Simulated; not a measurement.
Start of a relaxation of Co, three planes-slab on hcp Ru, six planes-slab (a run towards one local minimum of the spacing) (layers strained to one cell; started ferromagnetic):

```
CELL_PARAMETERS angstrom
      2.68011     0.00000     0.00000
     -1.34005     2.32104     0.00000
      0.00000     0.00000    35.09000
ATOMIC_POSITIONS crystal
  Ru 0.33333 0.66667 0.25648
  Ru 0.66667 0.33333 0.31827
  Ru 0.33333 0.66667 0.38005
  Ru 0.66667 0.33333 0.44184
  Ru 0.33333 0.66667 0.50362
  Ru 0.66667 0.33333 0.56540
  Co 0.00000 0.00000 0.62952
  Co 0.33333 0.66667 0.68652
  Co 0.00000 0.00000 0.74352
```
Starting moments (μB, in the order of the record's atoms Ru Ru Ru Ru Ru Ru Co Co Co): 0.0 0.0 0.0 0.0 0.0 0.0 1.7 1.7 1.7.

All values below come from PBE+D3(BJ) (plane waves to 420 eV, PAW). Scalar-relativistic, without spin–orbit coupling; the geometry lies near a switch of the D3 term's coordination numbers. Its k-point mesh 18×18×1, Fermi–Dirac width 0.05 eV. A dipole correction is on.

Held fixed: the whole cell; x and y of atoms 8, 9 are held; free forces relaxed under 0.012 eV/Å.

### Question
What does it relax into, and how much energy is released?

### Answer
The energy falls by 0.230 eV, and the end has space group P3m1, which the start had and the run cannot lower; the largest move of an atom within the cell is 0.306 Å (Co9).

```
CELL_PARAMETERS angstrom
      2.68011     0.00000     0.00000
     -1.34005     2.32104     0.00000
      0.00000     0.00000    35.09000
ATOMIC_POSITIONS crystal
  Ru 0.33333 0.66667 0.26311
  Ru 0.66667 0.33333 0.32219
  Ru 0.33333 0.66667 0.38316
  Ru 0.66667 0.33333 0.44494
  Ru 0.33333 0.66667 0.50543
  Ru 0.66667 0.33333 0.56602
  Co 0.00000 0.00000 0.62576
  Co 0.33333 0.66667 0.67983
  Co 0.00000 0.00000 0.73480
```
Starting moments (μB, in the order of the record's atoms Ru Ru Ru Ru Ru Ru Co Co Co): 0.0 0.0 0.0 0.0 0.0 0.0 1.7 1.7 1.7.
